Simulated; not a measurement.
zinc blende BeTe, (111) cell, on its own PBE lattice.

```xyz
6
Lattice="4.0050 0.0000 0.0000 -2.0025 3.4684 0.0000 0.0000 0.0000 9.8097" Properties=species:S:1:pos:R:3 pbc="T T T"
Be     0.0000     0.0000     0.0000
Te     0.0000     0.0000     2.4524
Be     0.0000     2.3123     3.2699
Te     0.0000     2.3123     5.7223
Be     2.0025     1.1561     6.5398
Te     2.0025     1.1561     8.9922
```

Levels used, each named beside its values: PBE (plane waves to 420 eV, PAW); r2SCAN (plane waves to 500 eV, PAW); PBE with spin-orbit coupling (plane waves to 420 eV, PAW); HSE06 (plane waves to 420 eV, PAW); HSE06 with spin-orbit coupling (plane waves to 420 eV, PAW). Geometries and values that name no level are of the first. Values not marked SOC have no spin–orbit coupling. Its k-point mesh 9×9×3, Fermi–Dirac width 0.01 eV. HSE06 ran on meshes of its own (6×6×2); its edges and gaps are taken over the mesh and over extra points off it, mostly where PBE has its edges.

All levels ran on one geometry.

| level | mesh | gap (eV) | valence edge over the mean potential (eV) | conduction edge (eV) |
|---|---|---|---|---|
| PBE | 9×9×3 | 2.03 | 0.93 | 2.96 |
| r2SCAN | 9×9×3 | 2.38 | 0.77 | 3.15 |
| HSE06 | 6×6×2 | [?] | [?] | [?] |
| PBE+SOC | 9×9×3 | 1.74 | 1.23 | 2.96 |
| HSE06+SOC | 6×6×2 | [?] | [?] | [?] |

Task: Some entries are withheld; supply them.

Result: 
- HSE06, gap (eV): 2.70
- HSE06, valence edge over the mean potential (eV): 0.48
- HSE06, conduction edge (eV): 3.18
- HSE06+SOC, gap (eV): 2.39
- HSE06+SOC, valence edge over the mean potential (eV): 0.79
- HSE06+SOC, conduction edge (eV): 3.18
